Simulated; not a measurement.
**Convergence study of shifted k-point meshes for MnO (R3m, 4 atoms in the cell)**

```xyz
4
Lattice="4.4178 2.2089 2.2089 2.2089 4.4178 2.2089 2.2089 2.2089 4.4178" Properties=species:S:1:pos:R:3 pbc="T T T"
Mn     0.0289     0.0289     0.0289
Mn     4.4178     4.4178     4.4178
O      2.2089     2.2089     2.2089
O      6.6267     6.6267     6.6267
```
Moments meant for the start (each program seeds them in its own way; μB, in the order of the atoms Mn Mn O O): 5.0 -5.0 0.0 0.0.

Method of the run: PBE+U (plane waves, PAW).

Base settings: basis.ecutwfc = 420 eV; kpoints.mp_grid.grid = 9 9 9; hamiltonian.xc = pbe; hamiltonian.pseudopotentials = {kind: paw} (the program's default PAW files); hamiltonian.hubbard.sites = [{species: Mn, l: d, u_eff: 3.9}] eV; magnetization.spin_polarized = true; scf.occupations.method = fermi_dirac; scf.occupations.width = 0.01 eV.

In this ladder: kpoints.mp_grid.shift = 0.5 0.5 0.5.

Shifted meshes do not hold Γ, so a gap read on them misses any band edge there.

Only quantities that move along the ladder and can be compared are tabulated.

These are the values that this program gave, and no reference: magnets with a U can end in a higher state.

The starting cell has typed, rounded lattice constants, without a prior relaxation at this level. Its lattice was rescaled by up to half a per cent. One atom was moved a little off its site on purpose. The magnetic order is the one reached from the typed start; others were not searched systematically. With U or open f shells several self-consistent states can exist. In the base run, with a pressure of about 10 GPa the cell is away from its equilibrium volume at this level. The program's pressure includes its estimate of the finite-basis (Pulay) stress.

| kpoints.mp_grid.grid | free energy less the last step's (meV/atom) | pressure (GPa) | largest difference of a force vector from the last step's (eV/Å) | gap on the mesh (eV) |
|---|---|---|---|---|
| 2 2 2 | 147.95 | 10.76 | 0.091 | 3.012 |
| 3 3 3 | 15.63 | 10.04 | 0.002 | 2.300 |
| 4 4 4 | 3.56 | 10.09 | 0.000 | 2.181 |
| 5 5 5 | 0.87 | 10.07 | 0.000 | 2.010 |
| 6 6 6 | 0.22 | 10.07 | 0.000 | 1.987 |
| 7 7 7 | 0.06 | 10.08 | 0.000 | 1.919 |
| 8 8 8 | 0.01 | 10.08 | 0.000 | 1.915 |
| 9 9 9 | 0.00 | 10.08 | 0.000 | 1.880 |
| 10 10 10 | 0.01 | 10.08 | 0.000 | 1.881 |
| 11 11 11 | 0.00 | 10.08 | 0.000 | 1.860 |
| 12 12 12 | 0.00 | 10.08 | 0.000 | 1.862 |
| 13 13 13 | 0.00 | 10.08 | 0.000 | 1.849 |
| 14 14 14 | 0.00 | 10.08 | 0.000 | 1.851 |
| 16 16 16 | 0.00 | 10.08 | 0.000 | 1.843 |
| 18 18 18 | 0.00 | 10.08 | 0.000 | 1.838 |
| 20 20 20 | 0.00 | 10.08 | 0.000 | 1.835 |
| 22 22 22 | 0.00 | 10.08 | 0.000 | 1.832 |
| 24 24 24 | 0.00 | 10.08 | 0.000 | 1.830 |

Coarsest kpoints.mp_grid.grid that holds the forces within 0.01 eV/Å of the last step, with all finer ones: 3 3 3; the step before is off by 0.091 eV/Å.

Coarsest kpoints.mp_grid.grid that holds the pressure within 0.1 GPa of the last step, with all finer ones: 3 3 3; the step before is off by 0.68 GPa.

Coarsest kpoints.mp_grid.grid that holds the free energy within 0.5 meV/atom of the last step, with all finer ones: 6 6 6; the step before is off by 0.87 meV/atom.

Left out of this page: 1 run of the series stopped by limits of time or memory.

Keys are those of the program.
